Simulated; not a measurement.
## H2O on monolayer 1H MoS2, one in a 3x3 cell, started at the site 'over Mo at depth 1.6 Å'

Host crystal: monolayer 1H MoS2, with a band gap (PBE, scalar-relativistic without spin-orbit coupling).

Method: PBE with D3(BJ) dispersion (plane waves to 420 eV, PAW).

Slab: 30 atoms; k 2x2x1, smearing 0.01 eV, dipole-corrected; 1 atoms held, the rest relaxed; no symmetry held; no spin, no spin-orbit, no U. At the end no host atom lies within bonding distance. In D3-corrected PBE it is, or lies within 0.03 eV of, the lowest of the starts that converged.

- adsorption energy against H2O(g) = -16 kJ/mol
- change of the step from the bottom to the top vacuum level, against the clean slab = 0.57 eV
- energy released by relaxation = 2.38 eV (mostly from the start, which set the molecule far too close to the sheet; no measure of binding)
- height of the binding atom (taken as O; both H point down to the sheet) over the mean of the host atoms within 0.3 Å of the top one = 2.95 Å
- nearest host atoms of the binding atom = S at 3.47 Å, S at 3.48 Å, S at 3.49 Å
- largest move of a host atom = 0.01 Å

A negative adsorption energy means that the adsorbate is more stable on the surface than in its reference.
